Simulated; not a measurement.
**A constructed model of the (111) surface of fcc Ir, a pseudomorphic layer of Cu in the other hollow (bottom of the slab: a bare face, its two planes held)**

Computed with PBE (plane waves to 420 eV, PAW).

Model: 7-atom slab, 13.5 Å thick at the start with caps and adatoms (thin: gaps and levels are the slab's own), 16x16x1 mesh, Fermi-Dirac 0.1 eV, dipole correction, 2 atoms held, the rest relaxed; start symmetry kept, larger cells not searched; no spin, no spin-orbit, no U. In PBE it lies 0.04 eV a 1x1 cell over the lowest computed structure of the same composition (a pseudomorphic layer of Cu in the host's stacking).

```json
{
 "work_function_of_the_top_face": "4.77 eV",
 "energy_released_by_relaxation": "0.14 eV",
 "cost": "about 4 core-minutes (a rough figure)"
}
```
